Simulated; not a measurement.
Base system: BeTe in the zinc blende structure (space group F-43m, No. 216; a = 5.604 Å).

The other end (x = 1) is MgTe in the zinc blende structure (space group F-43m, No. 216): 33.36 Å³/atom, gap 2.35 eV.

Level of theory: Kohn–Sham DFT with the PBEsol functional, run with PAW and 420 eV plane waves, no spin-orbit coupling.

For the base:

* **Valence-band top at Γ**: 0.00, 0.00, 0.00 eV

Now apply this change: Mg replaces 50.0 % of the Be, ordered in a cell of 8 atoms (starting symmetry R3m) and fully relaxed.

Tabulated Pauling electronegativity and covalent radius: Be 1.57, 0.96 Å; Mg 1.31, 1.41 Å.

Starting cell:

```
CELL_PARAMETERS angstrom
     -3.02509     0.00000    -3.02509
     -3.02509     3.02509     0.00000
      6.05018     9.07527    -9.07527
ATOMIC_POSITIONS crystal
  Te 0.93750 0.93750 0.18750
  Te 0.18750 0.18750 0.43750
  Te 0.43750 0.43750 0.68750
  Te 0.68750 0.68750 0.93750
  Mg 0.00000 0.00000 0.00000
  Be 0.25000 0.25000 0.25000
  Be 0.50000 0.50000 0.50000
  Mg 0.75000 0.75000 0.75000
```

**Question.** What happens to the mean first-shell distances?

**Answer.** The mean first-shell distances amounts to Be–Te 2.509 Å (end compound 2.427 Å), Mg–Te 2.724 Å (end compound 2.788 Å).

**Question.** What happens to the mixing energy?

**Answer.** The mixing energy amounts to +80 meV/atom.

**Question.** What happens to the valence-band top at Γ?

**Answer.** The valence-band top at Γ (three highest levels, from the VBM) goes from 0.00, 0.00, 0.00 eV to 0.00, 0.00, -0.23 eV.

Each cell is one ordered arrangement of few atoms, which overstates ordering effects compared with a random alloy. With Te present, leaving out spin-orbit coupling can change the band edges. Whether these cells are dynamically stable was not tested.
